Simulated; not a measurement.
Start from Ni in the fcc (Cu type) structure (space group Fm-3m, No. 225; a = 3.521 Å; ferromagnetic; relaxed with 0.1 eV smearing). Axes: x, y, z lie along the cube axes.

The values are results of PBE, PAW, 420 eV (without spin-orbit coupling), not measurements.

One thing is altered: biaxial strain −1.90 %, plane normal [110], relaxed out of plane (Cartesian); in-plane vectors clamped, the third vector and the atoms free.

**Question.** What happens to the ratio −ε⊥/ε∥?

**Answer.** The ratio −ε⊥/ε∥ is 0.81.

**Question.** Predict the new energy relative to the base.

**Answer.** The energy goes up by 9.7 meV/atom.

Other magnetic orders, which the real material may have, were not ruled out. Stability against distortions was not tested.
